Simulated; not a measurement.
Start from TiAu in the CsCl type structure (space group Pm-3m, No. 221; a = 3.2194 Å; relaxed with 0.1 eV smearing). Axes: x, y, z lie along the cube axes.

Computed with an electronic-structure code, PBEsol, PAW, cutoff 420 eV, without spin-orbit coupling.

A first run, uniaxial strain ε_yy = +1.59 %, gives secant values C11 ≈ 140 GPa and C12 ≈ 160 GPa from its stress. A second run applies isotropic strain +1.98 %.

**Question.** What does linear elasticity predict for the bulk modulus −ΔP/(ΔV/V₀) in the second run, and what does the run give?

**Answer.** Linear elasticity: (C11 + 2 C12)/3 = 150 GPa. The run gives 130 GPa; any difference comes from nonlinear terms at these strains and numerical noise.

C11 below C12 points to a cubic cell that is elastically unstable against tetragonal shear and is held here by symmetry. No phonon test of stability was made. All final runs are without spin polarisation.
